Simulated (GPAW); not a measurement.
**A short convergence ladder for K2Pd (P4mm, 3 atoms in the cell)**

```
CELL_PARAMETERS angstrom
      5.68409     0.00000     0.00000
      0.00000     5.68409     0.00000
      0.00000     0.00000     3.67632
ATOMIC_POSITIONS crystal
  K  0.00000 0.50000 0.50000
  K  0.50000 0.00000 0.50000
  Pd 0.00000 0.00000 0.01360
```

Base method: PBEsol, GPAW PAW datasets PBEsol (made by gpaw-setup) (plane waves; GPAW).

Base settings: mode = pw; ecut = 600 eV; xc = PBEsol; kpts = 2 2 3; mesh shift (steps) = 0 0 0; occupations.name = fermi-dirac; occupations.width = 0.1 eV; nbands = -9; convergence.density = 1e-05 e/electron; convergence.energy = 1e-05 eV/electron.

**The relaxed cell against the cutoff**

On K₂Pd (P4/mmm, 3 atoms in the cell): atoms on their sites.

In this ladder: optimizer = BFGS; fmax = 0.03 eV/Å.

The mesh stays at the base's, so the ladder's end is converged at best in this setting alone.

Only quantities that move along the ladder and can be compared are tabulated.

```csv
ecut,relaxed volume (Å³/atom),relaxation steps
300 eV,29.883,7
360 eV,31.976,7
420 eV,34.347,8
510 eV,36.245,5
600 eV,36.512,2
720 eV,36.498,5
900 eV,36.440,5
1200 eV,36.454,2
```

Coarsest ecut that holds the relaxed volume within 0.182 Å³/atom of the last step, with all finer ones: 600 eV; the step before is off by 0.21 Å³/atom.

At the lowest cutoff the cell relaxes to a volume 18 % smaller than at the highest.

On the base run: the starting cell comes from a database of computed structures (which also holds hypothetical and non-ambient phases and stackings), without a prior relaxation at this level. Its lattice was rescaled by up to half a per cent. One atom was moved a little off its site on purpose. Spin polarisation is off. Without a gap this mesh is coarse (it stands for a supercell whose shortest vector is 11 Å).
